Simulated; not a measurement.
The starting structures come from a database of crystals and need not be the phases stable at ambient conditions.

By PBEsol, the system below comes out a metal.

Number of open channels a spin (the run has no spin polarisation) at the Fermi level over the two-dimensional zone of Be$_{5}$Pd (F-43m, not sure to be the ambient phase, 6 atoms a cell, 8.9 Å³ an atom, -2 GPa at this level), current along the normal of (111), in fractions of the in-plane reciprocal vectors; no spin-orbit coupling.

These are PBEsol (plane waves, PAW) values and carry that method's errors.

```
|333330000000333333330000000333|
|333330000000033333330000000033|
|333330000330000333330000000000|
|000300003333300003000000000000|
|000000000333300000000000000000|
|000000000333330000000000000000|
|000033333366366333333000000000|
|000033333633663363333300000000|
|300003333633393336333300003333|
|330003333363333336333330003333|
|333300003633300003336300003333|
|333330000333330003333300003333|
|333330000363330000333630000333|
|333333000336693303396633000333|
|333330000333363339333633330000|
|000000000333336336633633333000|
|000000000033333366366333333000|
|000000000000300033333300030000|
|000000000000000000333300000000|
|000000000000030000333330000300|
|300000000003333300003300003333|
|330000000003333333000000033333|
|333300000003333333300000003333|
|333330000003333333330000003333|
```
Scale: ten equal steps from 0 (start of '0') to 3 (end of '9'), in the order '0123456789'; x runs from -0.500 to 0.467, y from -0.500 (bottom) to 0.467 (top).

### Question
The cell's area is 15.46 Å². Estimate the mean number of channels and the conductance per area of one spin.

### Answer
Mean 0.54 channels, 51 % of the zone closed; G/A = 3.874 × 10⁻⁵ S × 0.54 / 15.46 Å² = 0.14 × 10¹⁵ S/m².
